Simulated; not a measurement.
Consider a 16-atom cell of (Cd,Hg)Se started in the zinc blende structure, site fractions Cd 0.500, Hg 0.500, short-range order -0.17 among the nearest mixed sites of the first mixed sublattice (0 is random, a negative value favours unlike neighbours), space group Ima2 at the end, an ordered arrangement that its symmetry holds. Its start:

```yaml
crystal:
  lattice:
    - [-0.00013, 6.24292, 6.24293]
    - [6.24292, -0.00013, 6.24293]
    - [6.24279, 6.24279, 0.00000]
  atoms:
    - { symbol: Cd, position: [0.00067, 0.99936, 0.99999] }
    - { symbol: Hg, position: [0.00037, 0.99975, 0.49994] }
    - { symbol: Cd, position: [0.00031, 0.50031, 0.99969] }
    - { symbol: Cd, position: [0.00031, 0.50031, 0.49969] }
    - { symbol: Hg, position: [0.49975, 0.99975, 0.00025] }
    - { symbol: Hg, position: [0.49975, 0.99975, 0.50025] }
    - { symbol: Hg, position: [0.49975, 0.50037, 0.99994] }
    - { symbol: Cd, position: [0.49936, 0.50067, 0.49999] }
    - { symbol: Se, position: [0.12326, 0.12667, 0.12339] }
    - { symbol: Se, position: [0.12326, 0.12667, 0.62669] }
    - { symbol: Se, position: [0.12220, 0.62596, 0.12592] }
    - { symbol: Se, position: [0.12596, 0.62220, 0.62592] }
    - { symbol: Se, position: [0.62739, 0.12434, 0.12414] }
    - { symbol: Se, position: [0.62434, 0.12739, 0.62414] }
    - { symbol: Se, position: [0.62667, 0.62326, 0.12669] }
    - { symbol: Se, position: [0.62667, 0.62326, 0.62339] }
```

The mixing enthalpy is taken against the end members in the zinc blende type (which need not be the stable form of CdSe), relaxed in the same cell and mesh.

Calculation: PBE (plane waves to 420 eV, PAW). Scalar-relativistic, without spin–orbit coupling; with elements this heavy it can move edges by tenths of an eV. Its k-point mesh 4×4×4, Fermi–Dirac width 0.01 eV.

```csv
end member,weight,volume per atom (Å³),PBE gap (eV)
CdSe,0.500,29.73,0.49
HgSe,0.500,30.67,0.00
```

Problem. Predict the alloy's volume, bond lengths, mixing enthalpy and gap.

Solution. 
* **volume per atom**: 30.21 Å³
* **Cd–Se bonds (within 1.22 times the sum of covalent radii)**: 2.687 Å on average, from 2.685 to 2.688 (16)
* **Hg–Se bonds (within 1.22 times the sum of covalent radii)**: 2.708 Å on average, from 2.705 to 2.712 (16)
* **mixing enthalpy per site of the mixed sublattice**: 8 meV
* **departure of the mean lattice parameter from Vegard's line**: under 0.15 %, inside the noise of the relaxations
* **PBE gap over the mesh and listed points off it**: closed or nearly so
